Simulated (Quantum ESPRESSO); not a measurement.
**A self-consistent single point of Cr3Fe (Fm-3m, 4 atoms in the cell) with Quantum ESPRESSO**

Computed with LDA (PZ), GBRV 1.5 ultrasoft (LDA) pseudopotentials (plane waves; Quantum ESPRESSO).

The input file:

```fortran
&control
   calculation = 'scf'
   outdir = './tmp/'
   pseudo_dir = './'
   tprnfor = .true.
   tstress = .true.
/
&system
   ibrav = 0
   nat = 4
   ntyp = 3
   ecutwfc = 50
   ecutrho = 400
   occupations = 'smearing'
   smearing = 'gauss'
   degauss = 0.0099958
   nspin = 2
   starting_magnetization(1) = 0.214
   starting_magnetization(3) = 0.250
/
&electrons
   conv_thr = 1.0e-11
   mixing_beta = 0.3
/
ATOMIC_SPECIES
Cr1   51.9961  cr_lda_v1.5.uspp.F.UPF
Cr2   51.9961  cr_lda_v1.5.uspp.F.UPF
Fe    55.8450  fe_lda_v1.5.uspp.F.UPF
CELL_PARAMETERS angstrom
   0.000000000     2.852755000     2.852755000
   2.852755000     0.000000000     2.852755000
   2.852755000     2.852755000     0.000000000
ATOMIC_POSITIONS crystal
Cr1   0.750000000    0.750000000    0.750000000
Cr1   0.250000000    0.250000000    0.250000000
Cr2   0.500000000    0.500000000    0.500000000
Fe    0.000000000    0.000000000    0.000000000
K_POINTS automatic
8 8 8  0 0 0
```

The program printed (abridged):

```
     Message from routine setup:
     using ibrav=0 with symmetry is DISCOURAGED, use correct ibrav instead
     G-vector sticks info
     --------------------
     sticks:   dense  smooth     PW     G-vecs:    dense   smooth      PW
     Sum        1615     805    253                42255    15065    2565

     bravais-lattice index     =            0
     lattice parameter (alat)  =       7.6239  a.u.
     unit-cell volume          =     313.3430 (a.u.)^3
     number of atoms/cell      =            4
     number of atomic types    =            3
     number of electrons       =        58.00
     number of Kohn-Sham states=           35
     kinetic-energy cutoff     =      50.0000  Ry
     charge density cutoff     =     400.0000  Ry
     scf convergence threshold =      1.0E-11
     mixing beta               =       0.3000
     number of iterations used =            8  plain     mixing
     Exchange-correlation=  SLA  PZ   NOGX NOGC
                           (   1   1   0   0   0   0   0)

     crystal axes: (cart. coord. in units of alat)
               a(1) = (   0.000000   0.707107   0.707107 )
               a(2) = (   0.707107   0.000000   0.707107 )
               a(3) = (   0.707107   0.707107   0.000000 )

     reciprocal axes: (cart. coord. in units 2 pi/alat)
               b(1) = ( -0.707107  0.707107  0.707107 )
               b(2) = (  0.707107 -0.707107  0.707107 )
               b(3) = (  0.707107  0.707107 -0.707107 )

     ./cr_lda_v1.5.uspp.F.UPF
     Pseudo is Ultrasoft + core correction, Zval = 14.0
     Using radial grid of  857 points,  6 beta functions with:
     Q(r) pseudized with  8 coefficients,  rinner =    0.950   0.950   0.950
                                                       0.950   0.950

     ./cr_lda_v1.5.uspp.F.UPF
     Pseudo is Ultrasoft + core correction, Zval = 14.0
     Using radial grid of  857 points,  6 beta functions with:
   [... lines left out ...]
     Starting magnetic structure
     atomic species   magnetization
     Cr1             0.214
     Cr2             0.000
     Fe              0.250

     48 Sym. Ops., with inversion, found

   Cartesian axes

     site n.     atom                  positions (alat units)
         1        Cr1    tau(   1) = (   1.0606602   1.0606602   1.0606602  )
         2        Cr1    tau(   2) = (   0.3535534   0.3535534   0.3535534  )
         3        Cr2    tau(   3) = (   0.7071068   0.7071068   0.7071068  )
         4        Fe     tau(   4) = (   0.0000000   0.0000000   0.0000000  )

     number of k points=    29  Gaussian smearing, width (Ry)=  0.0100
                       cart. coord. in units 2pi/alat
        k(    1) = (   0.0000000   0.0000000   0.0000000), wk =   0.0019531
        k(    2) = (   0.0883883   0.0883883  -0.0883883), wk =   0.0156250
        k(    3) = (   0.1767767   0.1767767  -0.1767767), wk =   0.0156250
   [... 26 lines left out ...]

     Dense  grid:    42255 G-vectors     FFT dimensions: (  50,  50,  50)

     Smooth grid:    15065 G-vectors     FFT dimensions: (  36,  36,  36)

     Initial potential from superposition of free atoms

     starting charge      54.0000, renormalised to      58.0000

     negative rho (up, down):  3.043E-04 3.065E-04
     Self-consistent Calculation

     iteration #  1     ecut=    50.00 Ry     beta= 0.30
     Davidson diagonalization with overlap
     ethr =  1.00E-02,  avg # of iterations =  3.1

     negative rho (up, down):  3.857E-04 1.338E-03

     total energy              =    -775.05278192 Ry
     estimated scf accuracy    <       9.79774196 Ry

     total magnetization       =     2.68 Bohr mag/cell
     absolute magnetization    =     3.36 Bohr mag/cell

     iteration #  2     ecut=    50.00 Ry     beta= 0.30
     Davidson diagonalization with overlap
     ethr =  1.00E-02,  avg # of iterations =  3.9

     negative rho (up, down):  4.298E-04 1.962E-03

     total energy              =    -774.94727115 Ry
     estimated scf accuracy    <      10.82146675 Ry

     total magnetization       =     2.16 Bohr mag/cell
     absolute magnetization    =     2.98 Bohr mag/cell

     iteration #  3     ecut=    50.00 Ry     beta= 0.30
     Davidson diagonalization with overlap
     ethr =  1.00E-02,  avg # of iterations =  2.8

   [... lines left out ...]
     absolute magnetization    =     3.09 Bohr mag/cell

   [... 34 blocks of this kind left out ...]

     iteration # 38     ecut=    50.00 Ry     beta= 0.30
     Davidson diagonalization with overlap
     ethr =  4.60E-13,  avg # of iterations =  5.3

     negative rho (up, down):  2.901E-04 5.463E-04

     total energy              =    -776.73381760 Ry
     estimated scf accuracy    <          1.4E-11 Ry

     total magnetization       =     1.95 Bohr mag/cell
     absolute magnetization    =     2.06 Bohr mag/cell

     iteration # 39     ecut=    50.00 Ry     beta= 0.30
     Davidson diagonalization with overlap
     ethr =  1.00E-13,  avg # of iterations =  5.0

     negative rho (up, down):  2.901E-04 5.463E-04

     Magnetic moment per site  (integrated on atomic sphere of radius R)
     atom   1 (R=0.253)  charge= 12.1961  magn=  0.2180
     atom   2 (R=0.253)  charge= 12.1961  magn=  0.2180
     atom   3 (R=0.253)  charge= 12.2327  magn= -0.0083
     atom   4 (R=0.253)  charge= 14.5113  magn=  1.5229
     End of self-consistent calculation

 ------ SPIN UP ------------

          k = 0.0000 0.0000 0.0000 (  1893 PWs)   bands (ev):

   -68.5352 -52.5956 -52.4929 -52.2403 -34.9802 -34.9802 -34.9802 -24.3120
   -24.3120 -24.3120 -24.2853 -24.2853 -24.2853 -23.8388 -23.8388 -23.8388
    10.5535  14.1541  14.1541  15.7797  15.7797  15.7797  16.1754  16.1754
    16.1754  17.4486  17.4486  17.4486  18.3361  18.3361  19.9436  19.9436
    20.0418  20.0418  20.5573

          k = 0.0884 0.0884-0.0884 (  1880 PWs)   bands (ev):

   -68.5352 -52.5890 -52.4948 -52.2451 -34.9803 -34.9803 -34.9801 -24.3597
   -24.3402 -24.3402 -24.2605 -24.2605 -24.2247 -23.8532 -23.8354 -23.8354
    10.8069  14.2806  14.2806  15.5563  15.7403  15.7403  16.2304  16.2304
    16.2383  17.3815  17.3815  17.6088  18.3552  18.3552  19.9005  19.9005
    19.9579  19.9579  20.0469

   [... 27 blocks of this kind left out ...]

 ------ SPIN DOWN ----------

          k = 0.0000 0.0000 0.0000 (  1893 PWs)   bands (ev):

   -66.7289 -52.4221 -52.2381 -52.1663 -33.2411 -33.2411 -33.2411 -24.1902
   -24.1902 -24.1902 -24.0420 -24.0420 -24.0420 -23.7219 -23.7219 -23.7219
    10.6572  14.5775  14.5775  16.3298  16.3298  16.3298  16.4682  16.4682
    16.4682  17.7740  17.7740  17.7740  19.6238  19.6238  20.0420  20.0420
    20.2993  20.2993  20.9717

          k = 0.0884 0.0884-0.0884 (  1880 PWs)   bands (ev):

   -66.7288 -52.4141 -52.2400 -52.1725 -33.2413 -33.2413 -33.2411 -24.2133
   -24.2065 -24.2065 -24.0264 -24.0264 -23.9984 -23.7436 -23.7209 -23.7209
    10.9114  14.7074  14.7074  16.0088  16.2497  16.2497  16.5868  16.5868
    16.5906  17.7046  17.7046  17.9660  19.5931  19.5931  20.0142  20.0142
    20.2501  20.2501  20.4380

   [... 27 blocks of this kind left out ...]

     the Fermi energy is    18.6712 ev

!    total energy              =    -776.73381760 Ry
     estimated scf accuracy    <          3.2E-12 Ry
     smearing contrib. (-TS)   =      -0.00443720 Ry
     internal energy E=F+TS    =    -776.72938040 Ry

     The total energy is F=E-TS. E is the sum of the following terms:
     one-electron contribution =    -290.80010787 Ry
     hartree contribution      =     178.00451078 Ry
     xc contribution           =     -95.17694627 Ry
     ewald contribution        =    -568.75683703 Ry

     total magnetization       =     1.95 Bohr mag/cell
     absolute magnetization    =     2.06 Bohr mag/cell

     convergence has been achieved in  39 iterations

     negative rho (up, down):  2.901E-04 5.463E-04

     Forces acting on atoms (cartesian axes, Ry/au):

     atom    1 type  1   force =    -0.00000000    0.00000000    0.00000000
   [... zero for the other atoms too ...]

     Total force =     0.000000     Total SCF correction =     0.000000

     negative rho (up, down):  2.901E-04 5.463E-04
          total   stress  (Ry/bohr**3)                   (kbar)     P=     -196.05
  -0.00133274  -0.00000000  -0.00000000         -196.05       -0.00       -0.00
  -0.00000000  -0.00133274  -0.00000000           -0.00     -196.05       -0.00
  -0.00000000  -0.00000000  -0.00133274           -0.00       -0.00     -196.05

   JOB DONE.
```

The run converged in 39 iterations.

The starting cell comes from a database of computed structures (which also holds hypothetical and non-ambient phases and stackings), without a prior relaxation at this level. Only a parallel start of the Cr1 and Fe moments was run; orders with Cr antiparallel to Fe are also possible in this cell and may lie lower in energy. With a pressure of about -20 GPa the cell is away from its equilibrium volume at this level.

Cost on one core of a shared machine: roughly 3 min.
